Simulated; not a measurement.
Start of a relaxation of PtS2 on GaS (PtS2 octahedral (1T); layers strained to one cell):

```xyz
7
Lattice="3.5913 0.0000 0.0000 -1.7957 3.1102 0.0000 0.0000 0.0000 28.2000" Properties=species:S:1:pos:R:3 pbc="T T T"
S      1.7957     1.0367     9.0000
Ga     0.0000     2.0735    10.0900
Ga     0.0000     2.0735    12.5500
S      1.7957     1.0367    13.6400
S      0.0000     2.0735    16.7400
Pt     1.7957     1.0367    17.9700
S      0.0000     0.0000    19.2000
```

These are PBE+D3(BJ) (plane waves to 420 eV, PAW) values and carry that method's errors. No spin–orbit coupling. Its k-point mesh 9×9×1, Fermi–Dirac width 0.01 eV. A dipole correction is on.

Held fixed: the whole cell; free forces relaxed under 0.012 eV/Å.

**Question.** What does it relax into, and how much energy is released?

**Answer.** The energy falls by 0.008 eV, and the end has space group P3m1, which the start had and the run cannot lower; the largest move of an atom within the cell is 0.096 Å (S7).

```xyz
7
Lattice="3.5913 0.0000 0.0000 -1.7957 3.1102 0.0000 0.0000 0.0000 28.2000" Properties=species:S:1:pos:R:3 pbc="T T T"
S      1.7957     1.0367     9.0617
Ga     0.0000     2.0735    10.1547
Ga     0.0000     2.0735    12.6048
S      1.7957     1.0367    13.6935
S      0.0000     2.0735    16.6816
Pt     1.7957     1.0367    17.8893
S      0.0000     0.0000    19.1044
```
